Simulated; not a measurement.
Short convergence ladders for MoP (P-6m2, 2 atoms in the cell)

```
MoP
1.0
    3.22506     0.00000     0.00000
   -1.61253     2.79298     0.00000
    0.00000     0.00000     3.17273
Mo P
1 1
Direct
  0.00000   0.00000   0.00000
  0.33333   0.66667   0.50000
```

Base method: LDA (PW92), default PAW files made with PBE (plane waves).

Base settings: basis.ecutwfc = 420 eV; kpoints.mp_grid.grid = 12 12 10; hamiltonian.xc = lda; hamiltonian.pseudopotentials = {kind: paw} (the program's default PAW files); scf.occupations.method = gaussian; scf.occupations.width = 0.1 eV.

Core times come from one kind of shared machine, to one figure; runs under 30 s give none.

**Zone-centre phonons against the cutoff**

In this ladder: phonons.method = dfpt.

The mesh stays at the base's, so the ladder's end is converged at best in this setting alone.

Frequencies are those of the unrelaxed cell, without the LO-TO term of polar crystals.

Only quantities that move along the ladder and can be compared are tabulated.

| basis.ecutwfc | highest zone-centre frequency (cm⁻¹) |
|---|---|
| 210 eV | 391.3 |
| 250 eV | 391.4 |
| 295 eV | 399.6 |
| 355 eV | 399.6 |
| 420 eV | 399.2 |
| 505 eV | 399.2 |
| 630 eV | 399.2 |

Coarsest basis.ecutwfc that holds the highest zone-centre frequency within 1 cm⁻¹ of the last step, with all finer ones: 295 eV; the step before is off by 7.8 cm⁻¹.

Two neighbours can agree and both be off: 210 eV and 250 eV differ by 0.1 cm⁻¹ in the highest zone-centre frequency, yet lie about 7.8 cm⁻¹ from the last step.

**The q mesh of the phonons**

In this ladder: kpoints.mp_grid.grid = 12 12 12; phonons.method = dfpt.

Only quantities that move along the ladder and can be compared are tabulated.

Thermal sums run over frequencies interpolated from this q mesh.

| phonons.qmesh | zero-point energy (meV/atom) | vibrational free energy at 300 K (meV/atom) | core time / last (rough) |
|---|---|---|---|
| 1 1 1 | 49.11 | 18.24 | – |
| 2 2 2 | 52.44 | 23.52 | 0.2 |
| 3 3 3 | 52.74 | 24.39 | 0.5 |
| 4 4 4 | 52.74 | 24.54 | 1 |

Coarsest phonons.qmesh that holds the vibrational free energy at 300 K within 0.5 meV/atom of the last step, with all finer ones: 3 3 3; the step before is off by 1.0 meV/atom.

Coarsest phonons.qmesh that holds the zero-point energy within 0.2 meV/atom of the last step, with all finer ones: 3 3 3; the step before is off by 0.30 meV/atom.

On the base run: the starting cell comes from a database of computed structures (which also holds hypothetical and non-ambient phases and stackings), without a prior relaxation at this level. Its lattice was rescaled by up to half a per cent. Spin polarisation is off; with an odd number of electrons in the cell that forces a metal, and a magnetic state may lie lower. In the base run, with a pressure of about -6 GPa the cell is away from its equilibrium volume at this level.

Keys are those of the program.
